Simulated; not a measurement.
The reference is HfO₂ in the fluorite structure (space group Fm-3m, No. 225).

```yaml
crystal:
  lattice:
    - [0.00000, 2.52923, 2.52923]
    - [2.52923, 0.00000, 2.52923]
    - [2.52923, 2.52923, 0.00000]
  atoms:
    - { symbol: Hf, position: [0.00000, 0.00000, 0.00000] }
    - { symbol: O, position: [0.25000, 0.25000, 0.25000] }
    - { symbol: O, position: [0.75000, 0.75000, 0.75000] }
```

The other end (x = 1) is ZrO2 in the fluorite structure (space group Fm-3m, No. 225): 10.98 Å³/atom, gap 3.89 eV; this end may not be an ambient phase.

Level of theory: r2SCAN (PAW; 500 eV plane waves; without spin-orbit coupling).

Base values:

- Band gap: 4.30 eV

One thing is altered: Zr replaces 75.0 % of the Hf, ordered in a cell of 12 atoms (symmetry P4/mmm), with cell and atoms relaxed within that symmetry, so that the oxygen shifts that turn the cubic phase tetragonal are left out.

Tabulated Pauling electronegativity and covalent radius: Hf 1.30, 1.75 Å; Zr 1.33, 1.75 Å.

Starting cell:

```xyz
12
Lattice="0.0000 -2.5408 -2.5408 0.0000 -2.5408 2.5408 -10.1633 0.0000 0.0000" Properties=species:S:1:pos:R:3 pbc="T T T"
Zr     0.0000     0.0000     0.0000
Hf    -7.6224    -2.5408     0.0000
Zr    -5.0816     0.0000     0.0000
Zr    -2.5408    -2.5408     0.0000
O     -8.8929    -1.2704    -1.2704
O     -6.3520    -1.2704     1.2704
O     -3.8112    -3.8112     1.2704
O     -1.2704    -3.8112    -1.2704
O     -6.3520    -1.2704    -1.2704
O     -3.8112    -1.2704     1.2704
O     -1.2704    -1.2704    -1.2704
O     -8.8929    -3.8112    -1.2704
```

Q: Estimate the effect on the mean first-shell distances.

A: The mean first-shell distances amounts to Hf–O 2.194 Å (end compound 2.190 Å), Zr–O 2.202 Å (end compound 2.204 Å).

Q: Estimate the effect on the band gap.

A: The band gap shrinks by 0.436 eV, from 4.30 eV to 3.87 eV.

Each cell is one ordered arrangement of few atoms, which overstates ordering effects compared with a random alloy. With Hf present, leaving out spin-orbit coupling can change the band edges. No phonon test of stability was made. This is not the structure that HfO2 has at room temperature and ambient pressure. This is not the structure that ZrO2 has at room temperature and ambient pressure.
